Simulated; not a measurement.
The starting structures come from a database of crystals and need not be the phases stable at ambient conditions.

By PBEsol, the system below comes out a metal.

Crystal: HfN (P6_3/mmc, NiAs type, not sure to be the ambient phase, 4 atoms a cell, 11.5 Å³ an atom, -2 GPa at this level); planes in its conventional cell.

Calculation: PBEsol (plane waves, PAW).

Ballistic conductance counts the channels of both spins, as a mean over 0.1 eV about the Fermi level; spin-orbit coupling is left out.

```csv
plane,area (Å²),G/A (10¹⁵ S/m²)
(001),8.5,0.97
(110),29.4,…
(100),17.0,…
```

Task: Complete the blanks.

Result: 
- (110), G/A (10¹⁵ S/m²): 0.36
- (100), G/A (10¹⁵ S/m²): 0.36
